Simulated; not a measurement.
GaP, response to strain

The parent structure is GaP in the zinc blende structure (space group F-43m, No. 216; a = 5.3914 Å). Axes: x, y, z lie along the cube axes.

Strains are applied to the cell and any free atomic positions relax; under biaxial strain the out-of-plane vector relaxes too.

Calculations: LDA, PAW, 420 eV (no SOC).

Candidates:
(a) biaxial strain +1.67 %, plane normal [111], relaxed out of plane
(b) biaxial strain +2.08 %, plane normal [111], relaxed out of plane
(c) biaxial strain +2.50 %, plane normal [111], relaxed out of plane
(d) biaxial strain +0.42 %, plane normal [111], relaxed out of plane
(e) biaxial strain −0.42 %, plane normal [111], relaxed out of plane

Notes on the quantities. in-plane stress: mean in-plane stress (compression positive).

Order them by in-plane stress, lowest first.

(c) biaxial strain +2.50 %, plane normal [111], relaxed out of plane (-4.7 GPa), (b) biaxial strain +2.08 %, plane normal [111], relaxed out of plane (-4.0 GPa), (a) biaxial strain +1.67 %, plane normal [111], relaxed out of plane (-3.3 GPa), (d) biaxial strain +0.42 %, plane normal [111], relaxed out of plane (-0.9 GPa), (e) biaxial strain −0.42 %, plane normal [111], relaxed out of plane (+0.9 GPa)

Stability against distortions was not tested.
